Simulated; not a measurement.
Take CdS in the wurtzite structure (space group P6_3mc, No. 186; a = 4.1962 Å, c = 6.8295 Å) as the base.

The values are results of PBE, without spin-orbit coupling, not measurements.

One change was made to it. Results:

The gap between the host's bands shrinks by 0.26 eV to 0.85 eV; the Fermi level relative to the doped band's edge (positive inside the band; to 0.05 eV) amounts to +2.40 eV; the largest internal atomic displacement is 0.002 Å; the gap character remains direct at Γ.

Question: Which change produced these results?
A) holes 2.0×10^21 cm⁻³
B) electrons 1.0×10^22 cm⁻³
C) electrons 1.5×10^21 cm⁻³
D) electrons 2.0×10^21 cm⁻³
E) holes 1.5×10^21 cm⁻³

Answer: B, electrons 1.0×10^22 cm⁻³. For comparison, the Fermi level from band edge in the other runs: holes 2.0×10^21 cm⁻³ gives +0.25 eV; holes 1.5×10^21 cm⁻³ gives +0.20 eV; electrons 2.0×10^21 cm⁻³ gives +1.65 eV; electrons 1.5×10^21 cm⁻³ gives +1.55 eV.

Carriers are added with a uniform compensating background; total energy and stress of such cells depend on the potential's zero and are not compared. Relaxations can't break the symmetry they start with, and stability was not tested.
